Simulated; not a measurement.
```
Sc
1.0
    3.27237     0.00000     0.00000
   -1.63618     2.83395     0.00000
    0.00000     0.00000    26.59254
Sc
10
Direct
  0.00000   0.00000   0.99934
  0.33333   0.66667   0.09835
  0.66667   0.33333   0.19916
  0.00000   0.00000   0.29956
  0.33333   0.66667   0.40000
  0.66667   0.33333   0.50044
  0.00000   0.00000   0.60084
  0.33333   0.66667   0.70165
  0.66667   0.33333   0.80066
  0.33333   0.66667   0.90000
```

Computed with PBE (plane waves to 420 eV, PAW). No spin–orbit coupling. Its k-point mesh 27×27×5, Fermi–Dirac width 0.1 eV.

### Question
This stack holds a planar fault. Which, and at what energy?

### Answer
1 × extrinsic fault in 3C of Sc (in a parent form that need not be the stable one), layers hccccccchc; about -175 mJ/m² each.
